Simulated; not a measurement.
# Bare Mo wire along [100], 5 atoms a period

Levels: PBE (plane waves to 420 eV, PAW); r2SCAN (plane waves to 500 eV, PAW). Unmarked values and the geometry are of the first. Mesh 1×1×20. No spin polarisation, so a magnetic state wasn't tested. One-dimensional cell, images about 11 Å apart. An idealised model, cut from the bulk lattice. Only distortions within the start's symmetry and period were free. Values not marked SOC lack spin–orbit coupling. Buckling under compression is shut out by symmetry and the short period.

```
Quantity                                                        Value
-----------------------------------------------  --------------------
period along the axis (5 atoms)                               3.555 Å
largest distance between nuclei across the axis                3.58 Å
energy over the bulk Mo                                +2436 meV/atom
PBE gap                                          none (under 0.01 eV)
work function (PBE)                                           3.28 eV
r2SCAN gap at this geometry                                   0.08 eV
axial stiffness dF/dε                                           11 nN
```

```
CELL_PARAMETERS angstrom
     14.50000     0.00000     0.00000
      0.00000    14.50000     0.00000
      0.00000     0.00000     3.55482
ATOMIC_POSITIONS crystal
  Mo 0.41273 0.41273 0.50000
  Mo 0.41273 0.58727 0.50000
  Mo 0.50000 0.50000 0.00000
  Mo 0.58727 0.41273 0.50000
  Mo 0.58727 0.58727 0.50000
```
